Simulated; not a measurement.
Consider SiSe2 (space group Ibam, No. 72; a = 6.615 Å, b = 11.269 Å, c = 5.933 Å; made of chains).

Computed with an electronic-structure code, PBE, PAW, cutoff 420 eV, spin-orbit coupling left out.

Base values:

| Item | Value |
|---|---|
| Gap character | indirect, Σ₀–Γ (12 % along) → k = (3/8, 3/8, -3/8) in the run's primitive reciprocal basis |
| Volume per atom | 36.85 Å³ |
| Band gap | 2.21 eV |

Now apply this change: cell and atoms relaxed at a pressure of 0.7 GPa.

### Question
Estimate the effect on the gap character.

### Answer
The gap character becomes indirect, Σ₀–Γ (11 % along) → X (base: indirect, Σ₀–Γ (12 % along) → k = (3/8, 3/8, -3/8) in the run's primitive reciprocal basis).

### Question
What does the calculation give for the volume per atom after the change?

### Answer
The volume per atom shrinks by 6.698 Å³, from 36.85 Å³ to 30.16 Å³.

### Question
Predict the new band gap.

### Answer
The band gap drops by 0.40 eV to 1.81 eV.

Load acts through the strain it causes; cell and atoms are relaxed under it. No phonon test of stability was made. No dispersion term is included, though the crystal is made of layers, chains or molecules, so the chains sit too far apart at zero pressure and are pushed together too easily: the shrinkage under this small load, and the gap change that follows from it, are likely exaggerated.
